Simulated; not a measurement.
Strongest site found for C on several surfaces, against an atom of graphite.

Method: PBE (plane waves to 420 eV, PAW).

Counted are starts at which the adsorbate stayed whole and on top. Thin slabs; no dispersion, zero-point or thermal terms; negative values mean that C is more stable on the surface than in graphite, and positive ones that it is less so, though it may still be bound against a free atom.

| surface, area an adsorbate | bonded to | E_ads (eV) | shortest bond to the host (Å) |
|---|---|---|---|
| bcc Mo (110), 14 Å² | 4 Mo | 0.66 | 1.95 |
| bcc Mo (110), 28 Å² | 4 Mo | ? | 1.97 |
| fcc Pt (111), 7 Å² | 3 Pt | 2.69 | 1.95 |
| fcc Al (111), 28 Å² | 4 Al | ? | ? |
| bcc W (110), 29 Å² | 4 W | -0.21 | 2.00 |
| fcc Ag (111), 7 Å² | 3 Ag | 5.06 | 2.15 |
| bcc Ta (110), 8 Å² | 4 Ta | 1.02 | 1.97 |
| fcc Ag (111), 30 Å² | 3 Ag | 4.38 | 2.05 |

### Question
Fill in the missing entries.

### Answer

- bcc Mo (110), 28 Å², E_ads (eV): 0.05
- fcc Al (111), 28 Å², E_ads (eV): 1.31
- fcc Al (111), 28 Å², shortest bond to the host (Å): 1.87
